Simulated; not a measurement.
Base system: InP in the zinc blende structure (space group F-43m, No. 216; a = 5.960 Å).

Structures relaxed with PBE (PAW, no spin-orbit coupling).

Base:

Simulated powder pattern, Cu Kα1, λ = 1.54056 Å (kinematic, ideal powder, no thermal factors, no anomalous dispersion; the 14 strongest lines at most, above 2 %, up to 2θ = 90°):

```tsv
2θ (°)	I/Imax (%)	hkl
25.87	100	(111)
29.96	26	(200)
42.89	56	(220)
50.77	46	(311)
53.20	6.9	(222)
62.26	8.9	(400)
68.58	18	(331)
70.62	8.5	(420)
78.57	18	(422)
84.38	14	(511)
```

Now apply this change: a fraction x = 0.75 of the P sites is given to As, ordered in a cell of 8 atoms (starting symmetry P-43m) and fully relaxed.

Starting cell:

```xyz
8
Lattice="-6.1312 0.0000 0.0000 0.0000 -6.1312 0.0000 0.0000 0.0000 6.1312" Properties=species:S:1:pos:R:3 pbc="T T T"
As    -1.5328    -1.5328     4.5984
As    -4.5984    -1.5328     1.5328
P     -1.5328    -4.5984     1.5328
As    -4.5984    -4.5984     4.5984
In     0.0000     0.0000     0.0000
In    -3.0656    -6.1312     3.0656
In    -6.1312    -3.0656     3.0656
In    -3.0656    -3.0656     0.0000
```

Q: Predict the new powder pattern.

A: 
Simulated powder pattern, Cu Kα1, λ = 1.54056 Å (kinematic, ideal powder, no thermal factors, no anomalous dispersion; the 14 strongest lines at most, above 2 %, up to 2θ = 90°):

| 2θ (°) | d (Å) | I/Imax (%) | hkl |
|---|---|---|---|
| 25.15 | 3.539 | 100 | (111) |
| 29.12 | 3.065 | 7.4 | (200) |
| 41.64 | 2.167 | 71 | (220) |
| 49.27 | 1.848 | 47 | (311) |
| 60.36 | 1.532 | 12 | (400) |
| 66.43 | 1.406 | 18 | (331) |
| 68.39 | 1.370 | 2.3 | (420) |
| 76.00 | 1.251 | 23 | (422) |
| 81.54 | 1.180 | 14 | (511) |

The indices refer to each structure's own conventional cell; one index is shown for lines that coincide. The space group is now P-43m (No. 215).

Each cell is one ordered arrangement of few atoms, which overstates ordering effects compared with a random alloy. No phonon test of stability was made. The final runs are not spin-polarised.
